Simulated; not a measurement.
We consider WO₃ (P6/mmm, No. 191, 12 atoms in the cell; start COD 1004057; the formula has other measured phases), described by r²SCAN (PAW).

Numerical settings: plane-wave cutoff 560 eV, 6×6×10 k mesh (along the axes of the cell as run), Fermi–Dirac smearing 0.01 eV, no spin polarisation, scalar-relativistic PAW data made under PBE.

Cell (relaxed at this level):

```yaml
crystal:
  lattice:
    - [7.38127, 0.00000, 0.00000]
    - [-3.69063, 6.39237, 0.00000]
    - [0.00000, 0.00000, 3.79692]
  atoms:
    - { symbol: W, position: [0.50000, 0.00000, 0.00000] }
    - { symbol: W, position: [0.50000, 0.50000, 0.00000] }
    - { symbol: W, position: [0.00000, 0.50000, 0.00000] }
    - { symbol: O, position: [0.50000, 0.00000, 0.50000] }
    - { symbol: O, position: [0.50000, 0.50000, 0.50000] }
    - { symbol: O, position: [0.00000, 0.50000, 0.50000] }
    - { symbol: O, position: [0.21421, 0.42842, 0.00000] }
    - { symbol: O, position: [0.78579, 0.21421, 0.00000] }
    - { symbol: O, position: [0.57158, 0.78579, 0.00000] }
    - { symbol: O, position: [0.78579, 0.57158, 0.00000] }
    - { symbol: O, position: [0.21421, 0.78579, 0.00000] }
    - { symbol: O, position: [0.42842, 0.21421, 0.00000] }
```

Problem. Estimate the band gap, smallest direct gap on the k points sampled and direct gap at Γ that the calculation returns.

Solution. 
band gap: 0.98 eV
smallest direct gap on the k points sampled: 1.76 eV
direct gap at Γ: 2.05 eV

Note: the relaxation could not lower the start's symmetry, so a distorted cell can lie lower.

Spin–orbit coupling is not included.

Computed values are for the static lattice.

Computing time: about 100 core-seconds (a rough figure).
